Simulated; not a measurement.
## CH3 on the 1x1 (110) surface of bcc Ta, one in a 2x2 cell, started at the site 'bridge Ta-Ta (span 2.9 Å)'

Level of theory: r2SCAN, at the PBE geometry (plane waves to 500 eV, PAW).

Set-up: 20 atoms, 6.8 Å thick at the start under the adsorbate (thin: gaps and levels are the slab's own); mesh 5x5x1; 0.1 eV smearing; dipole correction on; single point; no symmetry held, on the structure that PBE left; no spin, no spin-orbit, no U, no dispersion correction. At the end it is bonded to 3 Ta. In PBE it is, or lies within 0.03 eV of, the lowest of the starts that converged; the order may differ at this level.

```json
{
 "adsorption energy against CH4(g) − ½ H2(g) at the same level": "-0.31 eV",
 "work_function_of_the_top_face": "3.78 eV",
 "change_of_the_work_function": "-1.10 eV",
 "change_of_the_step_from_the_bottom_to_the_top_vacuum_level_against_the_clean_slab": "-1.08 eV",
 "height of the binding atom over the mean of the host atoms within 0.3 Å of the top one": "1.728 Å",
 "nearest_host_atoms_of_the_binding_atom": "Ta at 2.43 Å, Ta at 2.46 Å, Ta at 2.46 Å",
 "note": "in the relaxation the adsorbate left its starting site by 1.0 Å",
 "cost": "around 6 core-minutes (rough)"
}
```

A negative adsorption energy means that the adsorbate is more stable on the surface than in its reference.
